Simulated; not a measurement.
Adsorption energy and surface dipole of O on the 1x1 (111) surface of fcc Pt, one in a 3x3 cell, started at the site 'hollow Pt-Pt-Pt over Pt at depth 4.6 Å', worked from the runs' numbers; total energies count from the potentials' own zero.

The numbers are results of PBE (plane waves to 420 eV, PAW), not measurements.

Set-up: 37 atoms, 6.9 Å thick at the start under the adsorbate (thin: gaps and levels are the slab's own); mesh 4x4x1; 0.1 eV smearing; dipole correction on; 18 atoms held, the rest relaxed; start symmetry kept, larger cells not searched; no spin, no spin-orbit, no U, no dispersion correction. At the end it is bonded to 3 Pt. In PBE it is, or lies within 0.03 eV of, the lowest of the starts that converged.

| quantity | value |
|---|---|
| slab with the adsorbate | -451383.538 eV |
| clean slab, same cell and mesh | -450817.463 eV |
| reference, ½ O2(g) | -564.968 eV |
| area of the cell | 61.42 Å² |
| change of the step from the bottom to the top vacuum level | 0.050 eV |

What is the adsorption energy against this reference?

E(slab + adsorbate) − E(slab) − E(reference) = -1.11 eV, so in this state the adsorbate is more stable than in the reference, at a coverage of 1.63 a nm².
